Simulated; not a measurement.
Start of a relaxation of BaTiO3/SrSnO3 cubic perovskite (001) superlattice Ba4Sn3Sr4Ti5O24 on SrSnO3, with like interfaces (BaTiO3 and SrSnO3 held in this type, which need not be the stable form; untilted and non-polar, as the cell's symmetry holds it, where a distortion can lie lower):

```
CELL_PARAMETERS angstrom
      4.10695     0.00000     0.00000
      0.00000     4.10695     0.00000
      0.00000     0.00000    32.32052
ATOMIC_POSITIONS crystal
  Ba 0.00000 0.00000 0.06170
  O  0.50000 0.50000 0.06170
  Ti 0.50000 0.50000 0.12339
  O  0.50000 0.00000 0.12339
  O  0.00000 0.50000 0.12339
  Ba 0.00000 0.00000 0.18509
  O  0.50000 0.50000 0.18509
  Ti 0.50000 0.50000 0.24678
  O  0.50000 0.00000 0.24678
  O  0.00000 0.50000 0.24678
  Ba 0.00000 0.00000 0.30848
  O  0.50000 0.50000 0.30848
  Ti 0.50000 0.50000 0.37017
  O  0.50000 0.00000 0.37017
  O  0.00000 0.50000 0.37017
  Ba 0.00000 0.00000 0.43187
  O  0.50000 0.50000 0.43187
  Ti 0.50000 0.50000 0.49356
  O  0.50000 0.00000 0.49356
  O  0.00000 0.50000 0.49356
  Sr 0.00000 0.00000 0.55618
  O  0.50000 0.50000 0.55618
  Sn 0.50000 0.50000 0.61971
  O  0.50000 0.00000 0.61971
  O  0.00000 0.50000 0.61971
  Sr 0.00000 0.00000 0.68325
  O  0.50000 0.50000 0.68325
  Sn 0.50000 0.50000 0.74678
  O  0.50000 0.00000 0.74678
  O  0.00000 0.50000 0.74678
  Sr 0.00000 0.00000 0.81032
  O  0.50000 0.50000 0.81032
  Sn 0.50000 0.50000 0.87385
  O  0.50000 0.00000 0.87385
  O  0.00000 0.50000 0.87385
  Sr 0.00000 0.00000 0.93739
  O  0.50000 0.50000 0.93739
  Ti 0.50000 0.50000 0.00000
  O  0.50000 0.00000 0.00000
  O  0.00000 0.50000 0.00000
```

Calculation: PBE (plane waves to 420 eV, PAW). Spin–orbit coupling is left out; the runs are not spin-polarised. Its k-point mesh 6×6×1, Fermi–Dirac width 0.01 eV.

Held fixed: cell quantities a, b, angles; free forces relaxed under 0.02 eV/Å.

What does it relax into, and how much energy is released?

The energy falls by 0.207 eV, and the end has space group P4/mmm, which the start had and the run cannot lower.

```
CELL_PARAMETERS angstrom
      4.10695     0.00000     0.00000
      0.00000     4.10695     0.00000
      0.00000     0.00000    31.99132
ATOMIC_POSITIONS crystal
  Ba 0.00000 0.00000 0.06120
  O  0.50000 0.50000 0.06120
  Ti 0.50000 0.50000 0.12295
  O  0.50000 0.00000 0.12295
  O  0.00000 0.50000 0.12295
  Ba 0.00000 0.00000 0.18492
  O  0.50000 0.50000 0.18490
  Ti 0.50000 0.50000 0.24678
  O  0.50000 0.00000 0.24678
  O  0.00000 0.50000 0.24678
  Ba 0.00000 0.00000 0.30864
  O  0.50000 0.50000 0.30866
  Ti 0.50000 0.50000 0.37061
  O  0.50000 0.00000 0.37061
  O  0.00000 0.50000 0.37061
  Ba 0.00000 0.00000 0.43236
  O  0.50000 0.50000 0.43236
  Ti 0.50000 0.50000 0.49457
  O  0.50000 0.00000 0.49516
  O  0.00000 0.50000 0.49516
  Sr 0.00000 0.00000 0.55344
  O  0.50000 0.50000 0.55402
  Sn 0.50000 0.50000 0.61851
  O  0.50000 0.00000 0.61823
  O  0.00000 0.50000 0.61823
  Sr 0.00000 0.00000 0.68246
  O  0.50000 0.50000 0.68260
  Sn 0.50000 0.50000 0.74678
  O  0.50000 0.00000 0.74678
  O  0.00000 0.50000 0.74678
  Sr 0.00000 0.00000 0.81111
  O  0.50000 0.50000 0.81096
  Sn 0.50000 0.50000 0.87505
  O  0.50000 0.00000 0.87533
  O  0.00000 0.50000 0.87533
  Sr 0.00000 0.00000 0.94012
  O  0.50000 0.50000 0.93954
  Ti 0.50000 0.50000 0.99899
  O  0.50000 0.00000 0.99841
  O  0.00000 0.50000 0.99841
```
